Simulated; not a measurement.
# A computed series for CsPbBr3: element substitutions

The parent structure is CsPbBr3 in the cubic perovskite structure (space group Pm-3m, No. 221; a = 5.8721 Å).

Each row replaces one element on all its sites; cell and atoms are relaxed.

Levels (PAW): PBEsol (420 eV, without spin-orbit coupling); r2SCAN (500 eV, no spin-orbit coupling).

Band gaps by level, all at the geometries relaxed with PBEsol:

```csv
case,PBEsol,r2SCAN
base,1.43 eV,1.89 eV
Cs → H,zero,zero
Br → Cl,1.83 eV,2.33 eV
```

PbHBr3 was run ferromagnetic, with a moment of about 0.9 μB on H. Symmetry holds this H at the Cs site, 3.97 Å from the nearest Br, much like a free atom. The zero gap belongs to that state; H free to move would be expected to bond to Br. Other magnetic orders were not ruled out. Single points use the geometry relaxed with PBEsol. Spin-orbit coupling, missing from the scalar runs, can matter with Pb. Stability against distortions was not tested. As relaxed here, PbHBr3 is a hypothetical phase, not in the database extracts checked. Many cubic perovskites are stable only at high temperature; tilts and polar distortions were not tested. This is not the structure that CsPbBr3 has at room temperature and ambient pressure. This is not the structure that CsPbCl3 has at room temperature and ambient pressure.
